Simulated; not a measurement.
Subject: the formation energy of PbC (zinc blende, F-43m) from the elements. Reaction: Pb (fcc) + C (graphite) → PbC (zinc blende). The sign is products less reactants. The value is per atom of the solid.

Pb (fcc, Fm-3m), 1 atom in the cell, k-point mesh 20×20×20 on the run's own vectors. Conventional cell: a = b = c = 4.959 Å, α = β = γ = 90.00°.

C (graphite, P6₃/mmc), 4 atoms in the cell, k-point mesh 18×18×6 on the run's own vectors. Conventional cell: a = b = 2.4650 Å, c = 6.7419 Å, α = β = 90.00°, γ = 120.00°.

PbC (zinc blende, F-43m), 2 atoms in the cell; this is a structure built by hand that this text hasn't matched to a measured one, k-point mesh 12×12×12 on the run's own vectors.
```
PbC
1.0
    0.00000     2.65048     2.65048
    2.65048     0.00000     2.65048
    2.65048     2.65048     0.00000
Pb C
1 1
Direct
  0.00000   0.00000   0.00000
  0.25000   0.25000   0.25000
```

Plane-wave PAW calculations with the program, its default PAW set, cutoff 420 eV, 500 eV for r2SCAN. The structures are at rest with PBE+D3(BJ); other levels are single points on them. Neutral cells; Fermi-Dirac smearing of at most 0.10 eV in the solids, energies taken to zero width. The lattices are those relaxed with PBE+D3(BJ), so at other levels the solids can be strained, which adds to the spread. A dispersion term (D3(BJ), or D4 for r2SCAN) was computed beside these levels and is taken off wherever the name lacks it. Nuclei at rest; no vibrational terms. Spin-orbit coupling is left out.

Task: What value does PBE+D3(BJ) give?

Result: 1.47 eV/atom, for Pb (fcc) + C (graphite) → PbC (zinc blende).

Task: What do the other levels give, and how wide is the spread?

Result: 
```json
[
 {"Level": "PBE", "value (eV/atom)": "1.47", "less PBE+D3(BJ)": "0.00"},
 {"Level": "r2SCAN+D4", "value (eV/atom)": "1.40", "less PBE+D3(BJ)": "-0.07"}
]
```

The levels span 0.07 eV/atom, from r2SCAN+D4 (1.40) to PBE (1.47).
